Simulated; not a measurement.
Starting structure for a constructed model of the (100) surface of silicon, top plane replaced by Al dimers, 2x1 (bottom of the slab: monofluoride dimers).

```xyz
18
Lattice="7.7357 0.0000 0.0000 0.0000 3.8679 0.0000 0.0000 0.0000 27.5000" Properties=species:S:1:pos:R:3 pbc="T T T"
Si     2.6579     0.0000     9.6794
Si     5.0779     0.0000     9.6794
Si     1.9339     1.9339    11.0469
Si     5.8018     1.9339    11.0469
Si     0.0000     1.9339    12.4144
Si     3.8679     1.9339    12.4144
Si     0.0000     0.0000    13.7819
Si     3.8679     0.0000    13.7819
Si     1.9339     0.0000    15.1494
Si     5.8018     0.0000    15.1494
Si     1.9339     1.9339    16.5169
Si     5.8018     1.9339    16.5169
Si     0.0000     1.9339    17.8844
Si     3.8679     1.9339    17.8844
Al     0.6755     0.0000    19.4063
Al     3.1923     0.0000    18.7461
F      2.1029     0.0000     8.0937
F      5.6329     0.0000     8.0937
```

Calculation: PBE (plane waves to 420 eV, PAW).

Model: 18-atom slab, 11.3 Å thick at the start with caps and adatoms (thin: gaps and levels are the slab's own), 4x7x1 mesh, Fermi-Dirac 0.025 eV, dipole correction, 4 atoms held, the rest relaxed; start symmetry kept, larger cells not searched; no spin (no spin-polarised run to compare, though such a face may carry moments), no spin-orbit, no U. Held atoms (counted from 1): 3, 4, 5, 6.

### Question
Which atoms move most when this structure relaxes, how far, and what energy is gained?

### Answer
the energy falls by 0.92 eV. It is one candidate, not shown to be the stable structure of the face. Moves over a fifth of the largest (Å, atoms counted from 1):

```json
[
 {"atom": "Al15", "Δx": "0.00", "Δy": "0.00", "Δz": "-0.43"},
 {"atom": "F17", "Δx": "0.03", "Δy": "0.00", "Δz": "0.23"},
 {"atom": "F18", "Δx": "-0.03", "Δy": "0.00", "Δz": "0.23"},
 {"atom": "Al16", "Δx": "0.01", "Δy": "0.00", "Δz": "0.22"},
 {"atom": "Si2", "Δx": "0.02", "Δy": "0.00", "Δz": "0.18"},
 {"atom": "Si1", "Δx": "-0.02", "Δy": "0.00", "Δz": "0.18"},
 {"atom": "Si13", "Δx": "-0.13", "Δy": "0.00", "Δz": "0.02"},
 {"atom": "Si14", "Δx": "0.13", "Δy": "0.00", "Δz": "-0.01"},
 {"atom": "Si11", "Δx": "-0.01", "Δy": "0.00", "Δz": "0.09"}
]
```

Path of the relaxation:

```json
[
 {"step": "1", "E − E_final (eV)": "0.920", "largest force component (eV/Å)": "1.859"},
 {"step": "2", "E − E_final (eV)": "0.161", "largest force component (eV/Å)": "0.968"},
 {"step": "3", "E − E_final (eV)": "0.022", "largest force component (eV/Å)": "0.473"},
 {"step": "5", "E − E_final (eV)": "0.001", "largest force component (eV/Å)": "0.032"},
 {"step": "6", "E − E_final (eV)": "0.000", "largest force component (eV/Å)": "0.020"},
 {"step": "7", "E − E_final (eV)": "0.000", "largest force component (eV/Å)": "0.002"}
]
```
